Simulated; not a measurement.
L1₂ (Cu3Au-type) Pt3Co was calculated with rVV10 (plane waves, PAW).

Run with plane-wave cutoff 520 eV, 14×14×14 k mesh, Fermi–Dirac smearing 0.05 eV, spin-polarised with parallel moments, scalar-relativistic PAW data made under PBE.

Pressure at four volumes; x = ln(V/15.081 Å³). One pressure is withheld.

```json
[
 {"V (Å³/atom)": "14.176", "x": "-0.0619", "P (GPa)": "?"},
 {"V (Å³/atom)": "14.478", "x": "-0.0408", "P (GPa)": "9.75"},
 {"V (Å³/atom)": "15.081", "x": "0.0000", "P (GPa)": "0.07"},
 {"V (Å³/atom)": "15.986", "x": "0.0583", "P (GPa)": "-10.55"}
]
```

### Question
Pass a parabola P(x) through the three rows shown, estimate the bulk modulus and its pressure derivative near zero pressure, and predict the withheld pressure.

### Answer
Slopes between the rows: (0.07 − (9.75))/(0.0000 − (-0.0408)) = -237.25 and (-10.55 − (0.07))/(0.0583 − (0.0000)) = -182.16 GPa. Their difference over the span 0.0991 is c = 55.09/0.0991 = 555.9 GPa, so P(x) = 9.75 + (-237.25)(x − (-0.0408)) + 555.9 (x − (-0.0408))(x − (0.0000)). At the middle row B = −dP/dx = −[-237.25 + 555.9 × 0.0408] = 214.6 GPa, and B′ = dB/dP = 2c/B = 5.2. At x = -0.0619 the parabola gives 15.48 GPa; the run gives 15.59 GPa. The Birch–Murnaghan fit to the energies at all volumes has B0 = 212 GPa and B′ = 5.3.

Spin–orbit coupling is not included.

The program is an electronic-structure code.
